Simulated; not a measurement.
# Input and output of a self-consistent single point for ZnAl₂O₄ (Fd-3m, 14 atoms in the cell) (unnamed code)

Method: PBEsol, PAW files made with PBE (plane waves; the unnamed code).

The input file:

Unnamed-code input:
```yaml
# ZnAl2O4
crystal:
  lattice:
    - [0.00000000, 4.02477500, 4.02477500]
    - [4.02477500, 0.00000000, 4.02477500]
    - [4.02477500, 4.02477500, 0.00000000]
  atoms:
    - { symbol: Al, position: [0.62500000, 0.12500000, 0.62500000] }
    - { symbol: Al, position: [0.12500000, 0.62500000, 0.62500000] }
    - { symbol: Al, position: [0.62500000, 0.62500000, 0.12500000] }
    - { symbol: Al, position: [0.62500000, 0.62500000, 0.62500000] }
    - { symbol: Zn, position: [0.00000000, 0.00000000, 0.00000000] }
    - { symbol: Zn, position: [0.25000000, 0.25000000, 0.25000000] }
    - { symbol: O, position: [0.38900000, 0.83300000, 0.38900000] }
    - { symbol: O, position: [0.41700000, 0.86100000, 0.86100000] }
    - { symbol: O, position: [0.38900000, 0.38900000, 0.83300000] }
    - { symbol: O, position: [0.86100000, 0.41700000, 0.86100000] }
    - { symbol: O, position: [0.38900000, 0.38900000, 0.38900000] }
    - { symbol: O, position: [0.86100000, 0.86100000, 0.86100000] }
    - { symbol: O, position: [0.83300000, 0.38900000, 0.38900000] }
    - { symbol: O, position: [0.86100000, 0.86100000, 0.41700000] }
basis:
  ecutwfc: 420.0
kpoints:
  mp_grid:
    grid: [4, 4, 4]
hamiltonian:
  xc: pbesol
  pseudopotentials:
    paw: { folder: ./paw }
    kind: paw
scf:
  occupations:
    method: gaussian
    width: 0.05
output:
  forces: true
  eigenvalues: true
  stress: true
```

The program printed (abridged):

```
WARN dft: RAYON_NUM_THREADS=1 ignored (pool sized by the plan → 1); use --threads N
Pseudopotentials: kind: paw
Pseudopotential: Al, paw, valence charge 3
Pseudopotential: Zn, paw, valence charge 12
Pseudopotential: O, paw, valence charge 6
Crystal: 14 atoms, lattice volume = 130.393 Å³
Basis set: ecut = 420 eV, 2637 PW (Γ), exchange–correlation on 80×80×80 points (8 copies of the dense FFT grid, shifted against one another)
Bands: 56, of which v1, the nominal top of the filled ones, is band 42 counted from 1 (41 counted from 0)
Symmetry: 48 space group operations
Space group: Fd-3m (ITA 227), of the structure as read, at distance tolerance 5.1e-5 Å
k-points: 8 of 64
PAW frozen core: Al, regenerated for the run's functional, and the local potential with it
PAW frozen core: Zn, regenerated for the run's functional, and the local potential with it
PAW frozen core: O, regenerated for the run's functional, and the local potential with it
Initial density: superposition of atomic densities (chi_scale 0.1, normalization cell, long waves kept (reshape's long-wave potential 0.23 eV rms))
Initial wavefunctions: pseudopotential atomic-orbital guess
Eigensolver: davidson
Functional: x = pbesol(κ = 0.804, μ = 0.12345679012345678), c = pbesol(β = 0.046)
SCF iter   1: F=—  HF=-13168.765690 eV  |F-HF|=—  |Δ(HF+E_count)|=         —  Δρ=1.25e-1  dr2=1.45e1  ethr=3.10e-3  ⟨swp⟩=6.9  Hψ=1981  notcnv=0  defer=19
all-band conjugate gradients solve this SCF's bands
preconditioner: auto → Resta (q_TF=auto, 2.535 Å⁻¹)
SCF iter   2: F=—  HF=-13164.577391 eV  |F-HF|=—  |Δ(HF+E_count)|=    4.19e0  Δρ=3.59e-2  dr2=1.20e0  ethr=3.10e-3  ⟨swp⟩=3.1  Hψ=964  notcnv=0  defer=60
SCF iter   3: F=—  HF=-13164.050784 eV  |F-HF|=—  |Δ(HF+E_count)|=   5.27e-1  Δρ=2.07e-2  dr2=4.28e-1  ethr=1.43e-3  ⟨swp⟩=2.0  Hψ=833  notcnv=0  defer=60
SCF iter   4: F=—  HF=-13164.015173 eV  |F-HF|=—  |Δ(HF+E_count)|=   3.56e-2  Δρ=1.06e-2  dr2=6.75e-2  ethr=5.09e-4  ⟨swp⟩=2.9  Hψ=857  notcnv=0  defer=60
SCF iter   5: F=—  HF=-13164.027948 eV  |F-HF|=—  |Δ(HF+E_count)|=   1.28e-2  Δρ=3.75e-3  dr2=8.01e-3  ethr=8.04e-5  ⟨swp⟩=2.1  Hψ=741  notcnv=0  defer=60
SCF iter   6: F=—  HF=-13164.027169 eV  |F-HF|=—  |Δ(HF+E_count)|=   7.80e-4  Δρ=8.56e-4  dr2=4.37e-4  ethr=9.54e-6  ⟨swp⟩=2.0  Hψ=704  notcnv=0  defer=60
SCF iter   7: F=—  HF=-13164.027391 eV  |F-HF|=—  |Δ(HF+E_count)|=   2.23e-4  Δρ=1.04e-4  dr2=1.14e-5  ethr=5.21e-7  ⟨swp⟩=2.0  Hψ=659  notcnv=0  defer=60
SCF iter   8: F=—  HF=-13164.027472 eV  |F-HF|=—  |Δ(HF+E_count)|=   8.13e-5  Δρ=2.03e-5  dr2=5.69e-7  ethr=1.36e-8  ⟨swp⟩=2.0  Hψ=660  notcnv=0  defer=60
SCF iter   9: F=-13164.027473 eV  HF=-13164.027473 eV  |F-HF|=1.09e-9  |Δ(HF+E_count)|=   2.85e-7  Δρ=3.72e-6  dr2=1.69e-8  ethr=1.19e-10  ⟨swp⟩=15.4  Hψ=2760  notcnv=0
SCF 1 converged in 9 iterations: F = -13164.027473 eV  dr2 = 1.69e-8
SCF converged after 9 iterations
Free energy (F): -13164.027473 eV
Harris-Foulkes:  -13164.027473 eV  (|F-HF|=1.09e-9)
Internal energy: -13164.027473 eV  (E = F + TS)
E sigma→0 (E₀):  -13164.027473 eV
Fermi energy:    9.610197 eV
--- Per-component energies (eV) ---
  E_band       = 141.785523
  E_kinetic    = 1771.317069
  E_local      = -6543.459491  (includes V_loc(G=0)·N_el)
  E_nonlocal   = 2112.346500
  E_hartree    = 2487.660761
  E_xc         = -881.896790
  E_vxc        = -960.994659  (∫ρ·V_xc dr)
  E_paw        = -6812.098531  (= ΣΔE_a)
  E_vpaw       = -1212.744825  (= ΣTr[D̂ρ^β])
  E_aug_tail   = 0.005928  (compensation charges beyond the density's cutoff)
  E_ewald      = -5299.856488
  E_core_change = 1.953571  (= ΣΔE_core)
  E_smearing   = -0.000000  (= −TS)
  E_closure    = 0.000000  (closes the sum)
  Σ components = -13164.027473   (vs F -13164.027473, Δ=0.00e0)
--- Forces (eV/Å), atoms counted from 1 ---
  atom   1  Al    -0.00000000    -0.00000000    -0.00000000
  atom   2  Al    -0.00000000     0.00000000     0.00000000
  atom   3  Al    -0.00000000    -0.00000000    -0.00000000
  atom   4  Al    -0.00000000    -0.00000000     0.00000000
  atom   5  Zn    -0.00000000     0.00000000    -0.00000000
  atom   6  Zn    -0.00000000    -0.00000000    -0.00000000
  atom   7  O      0.05741675    -0.05741675     0.05741675
  atom   8  O      0.05741675    -0.05741675    -0.05741675
  atom   9  O      0.05741675     0.05741675    -0.05741675
  atom  10  O     -0.05741675     0.05741675    -0.05741675
  atom  11  O     -0.05741675    -0.05741675    -0.05741675
  atom  12  O      0.05741675     0.05741675     0.05741675
  atom  13  O     -0.05741675     0.05741675     0.05741675
  atom  14  O     -0.05741675    -0.05741675     0.05741675
  max |Σ_I F_I| component: 3.47e-17 eV/Å
--- Stress (GPa, compression-positive) ---
        3.317082       0.000000      -0.000000
       -0.000000       3.317082      -0.000000
       -0.000000       0.000000       3.317082
  P = ⅓ Tr σ = 3.3171 GPa (33.171 kbar)
  The stress holds the Pulay correction. Without it, at fixed plane waves, as pw.x and ABINIT print it: P = 2.8020 GPa
--- Band table (eV; the first three rows and the last of 8) ---
  k-point 0: bands = ["-11.5748", "-10.0248", "-9.4208", "-9.4208", "-9.4208", "-9.0457", "-9.0457", "-9.0457", "0.6914", "1.2839", "1.2839", "1.2839", "1.4474", "1.6942", "1.6942", "3.1091", "3.1091", "3.1091", "3.1120", "3.1120", "3.1120", [...]
  k-point 1: bands = ["-11.3976", "-10.1845", "-9.5602", "-9.3767", "-9.3767", "-9.1066", "-9.1066", "-9.0291", "0.9977", "1.4407", "1.4647", "1.4647", "1.7210", "1.9852", "1.9852", "3.0567", "3.0567", "3.1600", "3.1600", "3.1693", "3.4312", [...]
  k-point 2: bands = ["-11.1053", "-10.5060", "-9.6239", "-9.2886", "-9.2886", "-9.2114", "-9.2114", "-9.0391", "1.4168", "1.5002", "1.6706", "1.6706", "2.2864", "2.4178", "2.4178", "2.7757", "3.0803", "3.0803", "3.1400", "3.1400", "3.5632", [...]
  k-point 7: bands = ["-10.7373", "-10.7373", "-9.6916", "-9.6916", "-9.1818", "-9.1818", "-9.0718", "-9.0718", "1.6210", "1.6210", "2.1017", "2.1017", "2.4260", "2.4260", "2.6728", "2.6728", "2.9677", "2.9677", "3.3883", "3.3883", "3.5658", [...]
```

The run converged in 9 iterations.

The starting cell has typed, rounded lattice constants, without a prior relaxation at this level. Its lattice was rescaled by a random factor within 2.5 % of one. With a pressure of about 3 GPa the cell is away from its equilibrium volume at this level. The unnamed code's pressure includes its estimate of the finite-basis (Pulay) stress. Without the estimate this run gives 2.80 GPa.
